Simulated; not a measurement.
A computed series for Si: response to strain

Start from Si in the diamond structure (space group Fd-3m, No. 227; a = 5.444 Å). Axes: x, y, z lie along the cube axes.

Strains are applied to the cell and any free atomic positions relax.

All numbers come from Kohn–Sham DFT with the r2SCAN functional, run with PAW and 500 eV plane waves, scalar-relativistic without spin-orbit coupling.

Notes on the quantities. energy relative to the base: free energy F. gap character: the conduction-band minimum is sought only on sampled k-points, and in the strained cells 80 % and 93 % along Γ–X are neighbouring points, so a jump between them doesn't measure how far the minimum moves.

| variant | smallest direct gap | band gap | shortest interatomic distance | gap character | energy relative to the base |
|---|---|---|---|---|---|
| base | 2.74 eV | 0.78 eV | 2.357 Å | – | 0 meV/atom |
| tensor shear ε_xy = +1.14 % | 2.50 eV | 0.62 eV | 2.349 Å | indirect, Γ → Γ–X (93 % along) | +2.7 meV/atom |
| tensor shear ε_xy = +0.29 % | 2.68 eV | 0.75 eV | 2.355 Å | indirect, Γ → Γ–X (80 % along) | +0.2 meV/atom |
| tensor shear ε_xy = +0.86 % | 2.56 eV | 0.68 eV | 2.351 Å | indirect, Γ → Γ–X (80 % along) | +1.5 meV/atom |
| tensor shear ε_xy = +0.57 % | … | … | … | indirect, Γ → Γ–X (80 % along) | … |
| tensor shear ε_xy = +1.43 % | 2.44 eV | 0.56 eV | 2.347 Å | indirect, Γ → Γ–X (93 % along) | +4.2 meV/atom |
| tensor shear ε_xy = +1.71 % | 2.38 eV | 0.49 eV | 2.344 Å | indirect, Γ → Γ–X (93 % along) | +6.0 meV/atom |
| tensor shear ε_xy = +2.00 % | 2.32 eV | 0.42 eV | 2.342 Å | indirect, Γ → X | +8.2 meV/atom |

Q: What belongs in the blanks?

A: 
- tensor shear ε_xy = +0.57 %, smallest direct gap: 2.62 eV
- tensor shear ε_xy = +0.57 %, band gap: 0.72 eV
- tensor shear ε_xy = +0.57 %, shortest interatomic distance: 2.353 Å
- tensor shear ε_xy = +0.57 %, energy relative to the base: +0.7 meV/atom

Stability against distortions was not tested. Labels are those of the standard path for the cell's own space group.
